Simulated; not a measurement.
# SiGe (model structure, from the CsCl type, Pm-3m, No. 221): properties by level of theory

```json
[
 {"level (code)": "PBEsol", "lattice constant a (Å)": "3.205", "enthalpy of formation (eV/atom)": "0.412"},
 {"level (code)": "PBE-D3(BJ)", "lattice constant a (Å)": "[?]", "enthalpy of formation (eV/atom)": "0.427"},
 {"level (code)": "r²SCAN", "lattice constant a (Å)": "3.225", "enthalpy of formation (eV/atom)": "0.747"}
]
```

Fill in the missing entries.


- PBE-D3(BJ), lattice constant a (Å): 3.198

In the relaxed PBE-D3(BJ) cell an interatomic distance lies near a switch of the dispersion term, which can shift the lattice constant at that level.

The program's density-functional and Hartree–Fock values are scalar-relativistic unless marked +SOC, with PAW data made under PBE.

Static lattice: no zero-point or thermal effects.

A model structure was made by putting elements into a prototype or built by hand; it is no filed structure, need not be a known phase, and can be a saddle point held by its symmetry.
